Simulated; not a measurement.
Consider TiAl (space group P4/mmm, No. 123; relaxed with 0.1 eV smearing).

```
CELL_PARAMETERS angstrom
      2.82407     0.00000     0.00000
      0.00000     2.82407     0.00000
      0.00000     0.00000     4.07475
ATOMIC_POSITIONS crystal
  Ti 0.00000 0.00000 0.00000
  Al 0.50000 0.50000 0.50000
```

Cartesian axes are those of the cell as printed.

Level of theory: PBE/PAW, scalar-relativistic without spin-orbit coupling.

Strains are applied to the cell and any free atomic positions relax.

One change was made to it. Results:

| quantity | base | after |
|---|---|---|
| energy relative to the base (free energy F) | 0 meV/atom | +0.7 meV/atom |
| shortest interatomic distance | 5.337 bohr | 5.337 bohr |
| pressure (mean of the normal stresses, compression positive) | 0.0 GPa | 0.0 GPa |

Q: Which change produced these results?
(A) tensor shear ε_xz = +2.00 %
(B) tensor shear ε_xz = +0.57 %
(C) tensor shear ε_xz = +1.14 %

A: B, tensor shear ε_xz = +0.57 %. For comparison, the energy relative to the base in the other runs: tensor shear ε_xz = +2.00 % gives +9.0 meV/atom; tensor shear ε_xz = +1.14 % gives +2.9 meV/atom.

No phonon test of stability was made. All final runs are without spin polarisation.
